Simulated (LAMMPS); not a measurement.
Symmetric tilt boundaries about [1-10] in Mo (bcc) at 0 K, each the lowest of many starting structures.

All values are model results, not measurements: classical force field (static), pair style meam, file MoCoNiVFeAlCr_2nn.meam; code LAMMPS.

| rotation (°) | energy | Σ | excess volume | plane |
|---|---|---|---|---|
| 38.9 | 1.90 J/m² | 9 | 0.32 Å | (114) |
| 70.5 | 0.377 J/m² | 3 | 0.04 Å | (112) |
| 109 | 1.71 J/m² | 3 | 0.27 Å | (111) |
| 130 | 1.60 J/m² | 11 | 0.20 Å | (332) |
